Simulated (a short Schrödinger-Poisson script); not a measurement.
MOS inversion layer, ZrO2 on p-type Si(100)

Structure: MOS inversion layer, ZrO2 on p-type Si(100), at 300 K.

| layer | material | thickness (nm) | Na (cm⁻³) |
|---|---|---|---|
| 1 | ZrO2 | 12.9 | - |
| 2 | Si | 1100 | 1.4e17 |

The device is made up for the run: typed textbook-type constants, with dimensions and the other settings drawn at random. ZrO2: permittivity 25, conduction-band edge (eV) 1.45, gap (eV) 5.7, electron mass (mₑ) 0.3. Si: permittivity 11.7, conduction-band edge (eV) 0, gap (eV) 1.124, Nv at 300 K (cm⁻³) 3.1e19.

Channel valleys (confinement mass, in-plane density-of-states mass, number): Δ2 0.916, 0.19, 2; Δ4 0.19, 0.417, 4. At the gate the conduction-band edge of layer 1 lies 1.56 eV − eVg above the Fermi level of the channel; the field vanishes at the back. Gaps are held at their typed values at every temperature. Mesh 0.03 nm at interfaces.

Solved with a short Schrödinger-Poisson script written for these runs: 1D Poisson equation in equilibrium, electrons quantum, Hartree (BenDaniel-Duke, 12 states a valley, the channel's in-plane mass for all, wave functions ending at the dielectric), parabolic valleys, classical holes, full ionisation, no traps, pinning or gate leakage.

```csv
Vg (V),electrons (cm⁻²),C (μF/cm²),Δ2 E0 (meV),Δ2 E1 (meV),Δ4 E0 (meV),Δ4 E1 (meV)
-0.1,8.22e6,0.124,363.5,402.0,399.0,462.5
0.1,8.13e9,0.151,182.7,224.9,221.6,291.3
0.3,6.31e11,0.992,65.7,114.8,111.4,187.1
0.5,2.05e12,1.24,28.9,87.7,84.4,165.2
0.7,3.65e12,1.33,7.9,75.6,72.3,157.0
0.9,5.33e12,1.37,-7.8,68.0,64.8,152.4
1.1,7.06e12,1.40,-20.9,62.3,59.2,149.4
1.3,8.82e12,1.42,-32.5,57.7,54.6,147.2
1.5,1.06e13,1.43,-43.2,53.7,50.7,-
1.7,1.24e13,1.44,-,-,-,-
```

Gate voltages with under 1e6 electrons/cm² are left out.

Subbands count from the Fermi level; a dash marks a level above the dielectric's band edge.
